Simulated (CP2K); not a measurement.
## Parameter sweep on W₂SeS₃ (P3m1, 12 atoms in the cell)

```yaml
crystal:
  lattice:
    - [3.21517, 0.00000, 0.00000]
    - [-1.60759, 2.78442, 0.00000]
    - [0.00000, 0.00000, 35.12253]
  atoms:
    - { symbol: W, position: [0.00000, 0.00000, 0.09475] }
    - { symbol: W, position: [0.00000, 0.00000, 0.46918] }
    - { symbol: W, position: [0.33333, 0.66667, 0.28183] }
    - { symbol: W, position: [0.33333, 0.66667, 0.65715] }
    - { symbol: Se, position: [0.00000, 0.00000, 0.70557] }
    - { symbol: Se, position: [0.00000, 0.00000, 0.60874] }
    - { symbol: S, position: [0.00000, 0.00000, 0.32596] }
    - { symbol: S, position: [0.33333, 0.66667, 0.05065] }
    - { symbol: S, position: [0.33333, 0.66667, 0.42506] }
    - { symbol: S, position: [0.33333, 0.66667, 0.13886] }
    - { symbol: S, position: [0.33333, 0.66667, 0.51327] }
    - { symbol: S, position: [0.00000, 0.00000, 0.23772] }
```

Base run A: LDA (Pade form), GPW, DZVP-MOLOPT-SR-GTH basis, GTH-PADE potentials (GTH_POTENTIALS) (CP2K), self-consistent single point.

Its settings: CUTOFF = 500 Ry; REL_CUTOFF = 40 Ry; KPOINTS/SCHEME = MONKHORST-PACK 6 6 1; GAMMA_CENTERED = T; XC_FUNCTIONAL = PADE; W/BASIS_SET = DZVP-MOLOPT-SR-GTH; W/POTENTIAL = GTH-PADE-q14; Se/BASIS_SET = DZVP-MOLOPT-SR-GTH; Se/POTENTIAL = GTH-PADE-q6; S/BASIS_SET = DZVP-MOLOPT-SR-GTH; S/POTENTIAL = GTH-PADE-q6; METHOD = GPW; EPS_DEFAULT = 1e-10; NGRIDS = 5; SCF_GUESS = ATOMIC; EPS_SCF = 1e-07; MAX_SCF = 100; ADDED_MOS = 17; MIXING/METHOD = BROYDEN_MIXING; MIXING/ALPHA = 0.2.

The starting cell comes from a database of computed structures (which also holds hypothetical and non-ambient phases and stackings), without a prior relaxation at this level. Spin-orbit coupling is off. Values carry the incompleteness of an atom-centred basis. The cell holds a slab of four layers (three of WS₂, one of WSe₂) with vacuum along c. The pressure is therefore averaged over slab and vacuum, and depends on the vacuum's thickness; it is no measure of a bulk crystal's distance from its equilibrium volume.

ΔF is the free energy per atom less that of run A. 

Run A gave: pressure (GPa) -6.98; largest force (eV/Å) 0.481; gap on the mesh (eV) 0.953; k-points 20.

Runs:
- B: KPOINTS/SCHEME, GAMMA_CENTERED = MONKHORST-PACK 3 3 1, default
- C: KPOINTS/SCHEME, GAMMA_CENTERED = MACDONALD 3 3 1 0.1666666667 0.1666666667 0.5, default
- D: KPOINTS/SCHEME, GAMMA_CENTERED = MONKHORST-PACK 4 4 1, T
- E: KPOINTS/SCHEME, GAMMA_CENTERED = MACDONALD 4 4 1 0 0 0.5, default
- F: KPOINTS/SCHEME, GAMMA_CENTERED = MONKHORST-PACK 5 5 1, default
- G: KPOINTS/SCHEME, GAMMA_CENTERED = MACDONALD 5 5 1 0.1 0.1 0.5, default
- H: KPOINTS/SCHEME, GAMMA_CENTERED = MACDONALD 6 6 1 0 0 0.5, default
- I: KPOINTS/SCHEME, GAMMA_CENTERED = MACDONALD 6 6 1 0.08333333333 0.08333333333 0.5, default

### Question
What does run E change against A?

### Answer
The free energy rises by 3.5 meV/atom, the pressure goes from -6.98 to -6.85 GPa, the largest force goes from 0.481 to 0.459 eV/Å and the gap on the mesh goes from 0.953 to 1.451 eV.

### Question
What does run C change against A?

### Answer
The free energy drops by 4.9 meV/atom, the pressure goes from -6.98 to -7.18 GPa, the largest force goes from 0.481 to 0.538 eV/Å and the gap on the mesh goes from 0.953 to 1.776 eV.

### Question
What does run F change against A?

### Answer
The free energy goes down by 1.0 meV/atom, the pressure moves little (-6.98 to -6.91 GPa), the largest force moves little (0.481 to 0.488 eV/Å) and the gap on the mesh goes from 0.953 to 1.430 eV.

| run | ΔF (meV/atom) | pressure (GPa) | largest force (eV/Å) | gap on the mesh (eV) | k-points |
|---|---|---|---|---|---|
| A | 0.00 | -6.98 | 0.481 | 0.953 | 20 |
| B | 19.7 | -6.32 | 0.727 | 0.864 | 5 |
| C | -4.9 | -7.18 | 0.538 | 1.776 | 9 |
| D | -15.4 | -7.36 | 0.596 | 1.662 | 10 |
| E | 3.5 | -6.85 | 0.459 | 1.451 | 8 |
| F | -1.03 | -6.91 | 0.488 | 1.430 | 13 |
| G | -1.47 | -7.00 | 0.485 | 1.335 | 13 |
| H | -1.77 | -6.98 | 0.487 | 1.614 | 18 |
| I | 0.00 | -6.98 | 0.481 | 0.953 | 36 |
